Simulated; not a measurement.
Formation energies phosphides, arsenides and antimonides

Each is the energy of the compound less that of its elements in their usual solids (graphite, black P, α-B, solid Br, I and Hg) or diatomic gases, per atom. Values in eV/atom.

All numbers come from an electronic-structure code, plane waves with PAW, the program's default PAW set, cutoff 500 eV. The structures are at rest with PBE+D3(BJ); other levels are single points on them. Neutral cells; Fermi-Dirac smearing of at most 0.10 eV in the solids, energies taken to zero width. The lattices are those relaxed with PBE+D3(BJ), so at other levels the solids can be strained, which adds to the spread. A dispersion term (D3(BJ), or D4 for r2SCAN) was computed beside these levels and is taken off wherever the name lacks it. The PAW files were made for PBE and serve at the other functionals too. Space groups of crystals are read within 0.01 Å. Static lattices, no vibrational contributions. No structure search was made; lower ones may exist. The runs are scalar-relativistic, without spin-orbit coupling. † marks rows with a model cell or a structure that isn't matched here to a measured phase.

```tsv
system	r2SCAN	r2SCAN+D4
GaAs (P3₂21) †	-0.25	[?]
BP (Pnma) †	-0.21	-0.20
InGaSbAs (Pmm2) †	-0.29	[?]
BAs (Pnma) †	0.16	[?]
GaSi2P (Pmm2) †	-0.15	-0.15
Ga3Si2P3 (Pmm2) †	-0.37	-0.36
AlGa3As4 (P-4m2) †	-0.51	-0.49
AlSi3P (Cc) †	-0.09	-0.08
BAs (zinc blende)	-0.12	-0.13
BP (zinc blende)	-0.51	-0.52
```

### Question
Complete the blanks.

### Answer

- GaAs (P3₂21) †, r2SCAN+D4: -0.24
- InGaSbAs (Pmm2) †, r2SCAN+D4: -0.27
- BAs (Pnma) †, r2SCAN+D4: 0.17
